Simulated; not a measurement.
Starting structure for a constructed model of the (0001) surface of hcp Mg, a layer of Pt in place of the second plane (bottom of the slab: a bare face, its two planes held).

```
CELL_PARAMETERS angstrom
      3.19902     0.00000     0.00000
     -1.59951     2.77043     0.00000
      0.00000     0.00000    29.00000
ATOMIC_POSITIONS crystal
  Mg 0.66667 0.33333 0.27780
  Mg 0.33333 0.66667 0.36709
  Mg 0.66667 0.33333 0.45639
  Mg 0.33333 0.66667 0.54568
  Pt 0.66667 0.33333 0.63394
  Mg 0.33333 0.66667 0.72220
```

Method: PBE (plane waves to 420 eV, PAW).

Slab: 6 atoms, 12.9 Å thick at the start; k 13x13x1, smearing 0.1 eV, dipole-corrected; 2 atoms held, the rest relaxed; held to the start's symmetry, so lower structures may exist; no spin, no spin-orbit, no U. Held atoms (counted from 1): 1, 2.

Q: Which atoms move most when this structure relaxes, how far, and what energy is gained?

A: the energy falls by 1.02 eV. It is one candidate, not shown to be the stable structure of the face. Moves over a fifth of the largest (Å, atoms counted from 1):

| atom | Δx | Δy | Δz |
|---|---|---|---|
| Mg6 | 0.00 | 0.00 | -1.17 |
| Pt5 | 0.00 | 0.00 | -0.56 |

Path of the relaxation:

```tsv
step	E − E_final (eV)	largest force component (eV/Å)
1	1.017	1.278
2	0.582	1.064
3	0.265	0.823
4	0.098	0.359
5	0.040	0.237
6	0.009	0.073
7	0.000	0.033
8	0.000	0.020
```
